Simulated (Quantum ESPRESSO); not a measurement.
```yaml
crystal:
  lattice:
    - [3.89432, 0.00000, 0.00000]
    - [-1.94716, 3.37258, 0.00000]
    - [0.00000, 0.00000, 17.17969]
  atoms:
    - { symbol: Yb, position: [0.00000, 0.00000, 0.40746] }
    - { symbol: Yb, position: [0.66667, 0.33333, 0.59254] }
```

Method: PBE, SSSP 1.1.2 efficiency (PBE) pseudopotentials (plane waves; Quantum ESPRESSO 7.5).

The set-up and first iterations of a Quantum ESPRESSO log for a (111) slab of Yb (cut from a parent of space group no. 225; 2 atoms in the cell):

```
     G-vector sticks info
     --------------------
     sticks:   dense  smooth     PW     G-vecs:    dense   smooth      PW
     Sum         745     367    121                72855    25693    4377

     bravais-lattice index     =            4
     lattice parameter (alat)  =       7.3592  a.u.
     unit-cell volume          =    1522.6703 (a.u.)^3
     number of atoms/cell      =            2
     number of atomic types    =            1
     number of electrons       =        48.00
     number of Kohn-Sham states=           29
     kinetic-energy cutoff     =      25.0000  Ry
     charge density cutoff     =     200.0000  Ry
     scf convergence threshold =      1.0E-09
     mixing beta               =       0.4000
     number of iterations used =            8  plain     mixing
     Exchange-correlation= SLA PW PBX PBC
                           (   1   4   3   4   0   0   0)

     crystal axes: (cart. coord. in units of alat)
   [... lines left out ...]
     Shape of augmentation charge: BESSEL
     Using radial grid of 1117 points,  8 beta functions with:
     Q(r) pseudized with 0 coefficients

     atomic species   valence    mass     pseudopotential
     Yb               24.00   173.05400     Yb( 1.00)

     12 Sym. Ops., with inversion, found ( 6 have fractional translation)

   Cartesian axes

     site n.     atom                  positions (alat units)
         1        Yb     tau(   1) = (   0.0000000   0.0000000   1.7974904  )
         2        Yb     tau(   2) = (   0.5000000   0.2886751   2.6139837  )

     number of k points=     5  Fermi-Dirac smearing, width (Ry)=  0.0073
                       cart. coord. in units 2pi/alat
        k(    1) = (   0.0000000   0.0000000   0.0000000), wk =   0.0800000
        k(    2) = (   0.0000000   0.2309401   0.0000000), wk =   0.4800000
        k(    3) = (   0.0000000   0.4618802   0.0000000), wk =   0.4800000
        k(    4) = (   0.2000000   0.3464102   0.0000000), wk =   0.4800000
        k(    5) = (   0.2000000   0.5773503   0.0000000), wk =   0.4800000

     Dense  grid:    72855 G-vectors     FFT dimensions: (  36,  36, 150)

     Smooth grid:    25693 G-vectors     FFT dimensions: (  24,  24, 108)

     Initial potential from superposition of free atoms

     starting charge      47.9920, renormalised to      48.0000

     negative rho (up, down):  3.656E-04 0.000E+00
     Self-consistent Calculation

     iteration #  1     ecut=    25.00 Ry     beta= 0.40

     negative rho (up, down):  3.548E-04 0.000E+00

     total energy              =   -2021.59931373 Ry
     estimated scf accuracy    <       0.82023272 Ry

     iteration #  2     ecut=    25.00 Ry     beta= 0.40

     negative rho (up, down):  6.541E-07 0.000E+00

     total energy              =   -2018.45723447 Ry
     estimated scf accuracy    <      27.14876926 Ry

     iteration #  3     ecut=    25.00 Ry     beta= 0.40

     negative rho (up, down):  3.075E-08 0.000E+00

     total energy              =   -2022.24921182 Ry
     estimated scf accuracy    <       0.44475971 Ry
```

Problem. How does the run end?

Solution. The run converged in 33 iterations. Convergence of the loop says nothing yet on basis, mesh or lower states. Warnings to mind: c_bands:  1 eigenvalues not converged. It ends on: free energy E − TS -27512.3258 eV; Fermi level (on the code's own zero) 1.89 eV; pressure averaged over the cell with its vacuum -1.20 GPa; largest force (vector length) 0.397 eV/Å. The log goes on:

```
   [... 28 blocks of this kind left out ...]

     iteration # 32     ecut=    25.00 Ry     beta= 0.40

     negative rho (up, down):  1.590E-04 0.000E+00

     total energy              =   -2022.11864642 Ry
     estimated scf accuracy    <          6.1E-09 Ry

     iteration # 33     ecut=    25.00 Ry     beta= 0.40

     negative rho (up, down):  1.591E-04 0.000E+00
     End of self-consistent calculation

     the Fermi energy is     1.8883 ev

!    total energy              =   -2022.11864642 Ry
     estimated scf accuracy    <          5.6E-10 Ry
     smearing contrib. (-TS)   =      -0.01395383 Ry
     internal energy E=F+TS    =   -2022.10469258 Ry

     convergence has been achieved in  33 iterations

     negative rho (up, down):  1.591E-04 0.000E+00

     Forces acting on atoms (cartesian axes, Ry/au):

     atom    1 type  1   force =     0.00000000    0.00000000    0.01545567
     atom    2 type  1   force =    -0.00000000   -0.00000000   -0.01545567

     Total force =     0.021858     Total SCF correction =     0.000357

     negative rho (up, down):  1.591E-04 0.000E+00
          total   stress  (Ry/bohr**3)                   (kbar)     P=      -11.96
  -0.00008108   0.00000000  -0.00000000          -11.93        0.00       -0.00
   0.00000000  -0.00008108  -0.00000000            0.00      -11.93       -0.00
  -0.00000000  -0.00000000  -0.00008183           -0.00       -0.00      -12.04

   JOB DONE.
```

For comparison: a first run was changed to give this one (ecutwfc: 50 Ry → 25 Ry; ecutrho: 400 Ry → 200 Ry), and from it to this one the free energy rises by 170 meV/atom and the largest force goes from 0.381 to 0.397 eV/Å.

The starting cell has typed, rounded lattice constants, without a prior relaxation at this level. The slab is cut from that crystal, and its faces are unrelaxed. Its lattice was rescaled by up to half a per cent. Spin-orbit coupling is off. Spin polarisation is off.

The run was DFT, PBE, plane waves, SSSP 1.1.2 efficiency (PBE) pseudopotentials. Main settings of its input:

* **ecutwfc**: 25 Ry
* **ecutrho**: 200 Ry
* **occupations**: smearing
* **smearing**: fd
* **degauss**: 0.0073499 Ry
* **potentials**: {Yb: Yb.GGA-PBE-paw-v1.0.UPF}
* **K_POINTS**: automatic 5 5 1 0 0 0
* **conv_thr**: 1e-09 Ry
* **mixing_beta**: 0.4
